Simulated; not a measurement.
## O on the 1x1 (101) surface of tetragonal HfO2 (a metastable polymorph) (cut with top plane O), one in a 2x1 cell, started at the site 'over O at depth 1.5 Å'

Host crystal: tetragonal HfO2, with a band gap (PBE, scalar-relativistic without spin-orbit coupling).

These are PBE (plane waves to 420 eV, PAW) values and carry that method's errors.

Slab: 37 atoms, 7.6 Å thick at the start under the adsorbate (thin: gaps and levels are the slab's own); k 3x3x1, smearing 0.01 eV, dipole-corrected; 16 atoms held, the rest relaxed; held to the start's symmetry, so lower structures may exist; spin-polarised, ending with about 2.0 μB a cell; orders that need a larger cell were not tried, no spin-orbit, no U, no dispersion correction. At the end it is bonded to 2 Hf. In PBE this state lies 1.88 eV over the lowest of the starts that converged ('top O #2', where the adsorbate paired with a surface O atom).

```json
{
  "adsorption energy against ½ O2(g)": "204 kJ/mol",
  "change_of_the_step_from_the_bottom_to_the_top_vacuum_level_against_the_clean_slab": "0.11 eV",
  "energy_released_by_relaxation": "0.51 eV",
  "height of the binding atom over the mean of the host atoms within 0.3 Å of the top one": "1.237 bohr",
  "magnetic_moment_of_the_cell": "2.00 μB",
  "nearest_host_atoms_of_the_binding_atom": "O at 2.03 Å, O at 2.17 Å, Hf at 2.45 Å",
  "largest_move_of_a_host_atom": "0.25 Å"
}
```

A negative adsorption energy means that the adsorbate is more stable on the surface than in its reference.
